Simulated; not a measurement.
The reference is SnO in the litharge type structure (space group P4/nmm, No. 129; a = 3.770 Å, c = 4.560 Å; layered, stacked along the Cartesian z axis).

The values are results of DFT with PBEsol-D3(BJ), PAW potentials and a 420 eV plane-wave cutoff, spin-orbit coupling left out, not measurements.

One change was made to it. Results:

| quantity | base | after |
|---|---|---|
| density | 6.90 g/cm³ | 8.45 g/cm³ |
| c/a ratio | 1.209 | 0.737 |
| shortest interatomic distance | 4.179 bohr | 4.259 bohr |

Question: Which change produced these results?
(A) Sn → Cd
(B) Sn → Pb
(C) Sn → Te

Answer: A, Sn → Cd. For comparison, the density in the other runs: Sn → Te gives 7.82 g/cm³; Sn → Pb gives 9.99 g/cm³.

No phonon test of stability was made. As relaxed here, CdO and TeO are hypothetical phases, not in the database extracts checked. All final runs are without spin polarisation. CdO changed shape or symmetry markedly on relaxing and may have left the parent's structure type.
